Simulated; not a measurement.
Take ZrSe$_{2}$ in the CdI2 type structure (space group P-3m1, No. 164) as the base.

```
CELL_PARAMETERS angstrom
      3.73508     0.00000     0.00000
     -1.86754     3.23468     0.00000
      0.00000     0.00000     6.03154
ATOMIC_POSITIONS crystal
  Zr 0.00000 0.00000 0.00000
  Se 0.33333 0.66667 0.26507
  Se 0.66667 0.33333 0.73493
```

The values are results of PBE-D3(BJ)/PAW, spin-orbit coupling left out, not measurements.

One change was made to it. Results:

```tsv
quantity	base	after
mean first-shell distances	–	Se–Zr 2.689 Å (end compound 2.684 Å), O–Zr 2.130 Å (end compound 2.117 Å)
band gap	under 0.05 eV	0.23 eV
mixing energy (to 0.01 eV only: unlike meshes or grids)	–	+0.05 eV/atom
valence-band top at Γ (three highest levels, from the VBM)	0.00, -0.11, -0.11 eV	0.00, -0.39, -0.48 eV
hole mass (principal values)	–	0.13, 0.35, 1.6 mₑ
```

**Question.** Which change produced these results?
A) x(O) = 0.25, 6 atoms, P3m1
B) x(O) = 0.25, 6 atoms, Cm
C) x(O) = 0.5, 6 atoms, C2/m

**Answer.** B, x(O) = 0.25, 6 atoms, Cm. For comparison, the band gap in the other runs: x(O) = 0.25, 6 atoms, P3m1 gives zero; x(O) = 0.5, 6 atoms, C2/m gives 1.14 eV, but there the layers joined through new Zr–Se bonds on relaxation, so that cell is no longer of the layered CdI2 type and its gap doesn't show the effect of composition alone.

These are small ordered cells, not random alloys; other orderings at the same x differ. The oxide end compound is ZrO$_{2}$ in a hypothetical CdI2 type cell, not its real structure. Effective masses come from finite differences of ±0.01 Å⁻¹. Each relaxation kept the symmetry of its starting cell; stability was not tested. No spin polarisation for Zr2Se3O. Whether a small gap is open or closed can change with the level of theory.
